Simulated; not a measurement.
# BN: response to strain

Base system: BN in the zinc blende structure (space group F-43m, No. 216; a = 3.606 Å).

Strains are applied to the cell and any free atomic positions relax.

Level of theory: Kohn–Sham DFT with the PBEsol functional, run with PAW and 420 eV plane waves, scalar-relativistic without spin-orbit coupling.

Notes on the quantities. energy relative to the base: free energy F.

```
change                    energy relative to the base  band gap  volume per atom     pressure
------------------------  ---------------------------  --------  ---------------  -----------
base                                       0 meV/atom   4.30 eV          5.86 Å³     0.0 kbar
isotropic strain −3.00 %                 +62 meV/atom   4.39 eV          5.35 Å³   416.0 kbar
isotropic strain −2.50 %                 +42 meV/atom   4.37 eV          5.43 Å³   336.2 kbar
isotropic strain −2.00 %                 +27 meV/atom   4.36 eV          5.52 Å³   (withheld)
isotropic strain −1.00 %                +6.5 meV/atom   4.33 eV          5.69 Å³   (withheld)
isotropic strain −0.50 %                +1.6 meV/atom   4.31 eV          5.77 Å³   (withheld)
isotropic strain +1.50 %                 +14 meV/atom   4.25 eV          6.13 Å³  -158.6 kbar
isotropic strain +2.00 %                 +24 meV/atom   4.23 eV          6.22 Å³  -205.3 kbar
isotropic strain +2.50 %                 +37 meV/atom   4.22 eV          6.31 Å³  -249.1 kbar
isotropic strain +3.00 %                 +53 meV/atom   4.20 eV          6.40 Å³  -290.2 kbar
```

Question: Fill in the withheld entries from the trend.

Answer: 
- isotropic strain −2.00 %, pressure: 260.9 kbar
- isotropic strain −1.00 %, pressure: 122.8 kbar
- isotropic strain −0.50 %, pressure: 59.6 kbar

No phonon test of stability was made.
